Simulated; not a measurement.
Start from GaSb in the zinc blende structure (space group F-43m, No. 216; a = 6.2134 Å). Axes: x, y, z lie along the cube axes.

The values are results of PBE, scalar-relativistic without spin-orbit coupling, not measurements.

Before the change:

```
Item                              Value
-----------------------------  --------
Shortest interatomic distance  269.0 pm
Pressure                        0.0 GPa
```

The change: a pure shear with ε_xy = ε_yx = 0.0029, atoms relaxed at fixed cell.

Task: What does the calculation give for the valley order after the change?

Result: The valley order (the lowest conduction-band minima on the path, energy above the VBM, named in the base's zone) is Γ 0.02 eV; L along [1-11] 0.29 eV; L along [11-1] 0.34 eV; a point along [001], about 0.9 Å⁻¹ from Γ 0.94 eV.

Task: Estimate the effect on the shortest interatomic distance.

Result: The shortest interatomic distance decreases by 0.2 pm to 268.8 pm.

Task: Estimate the effect on the pressure.

Result: The pressure (mean of the normal stresses, compression positive) remains 0.0 GPa.

Task: How does this affect the energy relative to the base?

Result: The energy is nearly the same.

With Sb present, leaving out spin-orbit coupling can change the band edges. The cells carry an imposed strain or load. No phonon test of stability was made. All final runs are without spin polarisation.
